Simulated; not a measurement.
ZrSiO4 (I4₁/amd, No. 141)

Method: r²SCAN+rVV10 (plane waves, PAW).

Settings: plane-wave cutoff 500 eV, 10×10×10 k mesh, Fermi–Dirac smearing 0.05 eV, scalar-relativistic PAW data made under PBE.

Cell: relaxed at this level.

| Quantity | Result |
|---|---|
| volume per atom | 10.88 Å³/atom |
| equilibrium lattice constant a | 6.607 Å |
| lattice parameter c | 5.984 Å |
| band gap | 5.27 eV (on the SCF k mesh) |

Measured, for comparison: band gap 6 eV (temperature not stated, not corrected to a static lattice, experimental value as cited; as tabulated in Pruneda and Artacho (2005), arXiv:cond-mat/0410737).

Spin–orbit coupling is not included.

Static lattice: no zero-point or thermal effects.

The program is a first-principles code.
